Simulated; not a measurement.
## ZrSi2 under a change: strain tensor (xx, yy, zz, yz, xz, xy) = (−1.37, +1.37, −0.90, +1.54, +0.83, +0.30) %

Start from ZrSi2 (space group Cmcm, No. 63; a = 3.7046 Å, b = 14.7953 Å, c = 3.6790 Å). Axes: x, y, z lie along a, b, c of the conventional cell.

One thing is altered: strain tensor (xx, yy, zz, yz, xz, xy) = (−1.37, +1.37, −0.90, +1.54, +0.83, +0.30) %; the atoms relax in the strained cell.

Calculations: PBE (PAW; 420 eV plane waves; without spin-orbit coupling), earlier PAW set. k-mesh 13×13×13 (Γ-centred); smearing 0.05 eV (Fermi–Dirac).

```csv
quantity,base,changed,shift
volume per atom,16.80 Å³,16.64 Å³,-0.16 Å³
shortest interatomic distance,2.420 Å,2.372 Å,-0.048 Å
energy relative to the base (free energy F),0 meV/atom,+12 meV/atom,+12 meV/atom
band gap,zero,zero,–
largest internal atomic displacement,–,0.015 Å,–
"stress (xx, yy, zz, yz, xz, xy; compression positive) (rough)",–,"(3.2, -0.6, 3.3, -3.4, -2.2, -0.6) GPa",–
```

Final structure:

```yaml
crystal:
  lattice:
    - [1.80472, -7.49342, -0.09855]
    - [1.84911, 7.50454, 0.12930]
    - [0.03054, 0.05666, 3.64589]
  atoms:
    - { symbol: Si, position: [0.94823, 0.05263, 0.74898] }
    - { symbol: Si, position: [0.05177, 0.94737, 0.25102] }
    - { symbol: Si, position: [0.24965, 0.75005, 0.74796] }
    - { symbol: Si, position: [0.75035, 0.24995, 0.25204] }
    - { symbol: Zr, position: [0.60558, 0.39342, 0.74878] }
    - { symbol: Zr, position: [0.39442, 0.60658, 0.25122] }
```

Cost of the whole job for the changed cell (relaxation, final SCF and bands): very roughly 11 core-minutes.

Without a gap, meshes like the base's 13×13×13 leave anisotropic stresses uncertain by several tenths of a GPa, and small strain energies with them. Stability against distortions was not tested. All final runs are without spin polarisation.
